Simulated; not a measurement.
The starting structures come from a database of crystals and need not be the phases stable at ambient conditions.

Here is the system:

```
MgTe
1.0
    4.57074     0.00000     0.00000
    0.00000     4.57074     0.00000
    2.28537     2.28537     3.23200
Mg Te
1 1
Direct
  0.00000   0.00000   0.00000
  0.25000   0.75000   0.50000
```

Space group of this cell: F-43m, zinc blende. The cell is taken as given.

The numbers are results of PBEsol (plane waves, PAW), not measurements.

The current runs along the normal of the first two printed vectors; no spin-orbit coupling. Scaled by the factor s: both lengths across the current (ions clamped). Meshes 10×10×10 and 8×8 across the current in all rows.

```tsv
s	mean pressure (GPa)	slowest mid-gap decay constant κ (1/Å)
0.98	1.1	0.169
1.00	-0.4	0.161
1.02	-1.7	?
```

Problem. Take the slope of the slowest mid-gap decay constant κ against ln s from the two given rows, extrapolate to s = 1.02, and say what the run there gives.

Solution. Slope = (0.169 − 0.161) / ln 0.98 = -0.396 1/Å. The line gives 0.161 + (-0.396) × ln 1.02 = 0.153 1/Å. The run gives 0.152 1/Å, about 0.001 1/Å under the line, which is no more than the rounding of the table can account for.
